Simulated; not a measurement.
BP, response to strain

The reference is BP in the zinc blende structure (space group F-43m, No. 216).

```
BP
1.0
    0.00000     2.24526     2.24526
    2.24526     0.00000     2.24526
    2.24526     2.24526     0.00000
B P
1 1
Direct
  0.00000   0.00000   0.00000
  0.25000   0.25000   0.25000
```

Cartesian axes are those of the cell as printed.

Strains are applied to the cell and any free atomic positions relax.

Calculations: LDA (PAW; 420 eV plane waves; scalar-relativistic without spin-orbit coupling).

Candidates:
(a) tensor shear ε_xy = +0.29 %
(b) tensor shear ε_xy = +1.14 %
(c) tensor shear ε_xy = +0.86 %
(d) tensor shear ε_xy = +1.71 %

Notes on the quantities. energy relative to the base: free energy F.

Q: Order them by energy relative to the base, lowest first.

A: (a) tensor shear ε_xy = +0.29 % (+0.2 meV/atom), (c) tensor shear ε_xy = +0.86 % (+2.0 meV/atom), (b) tensor shear ε_xy = +1.14 % (+3.6 meV/atom), (d) tensor shear ε_xy = +1.71 % (+8.0 meV/atom)

Whether these cells are dynamically stable was not tested.
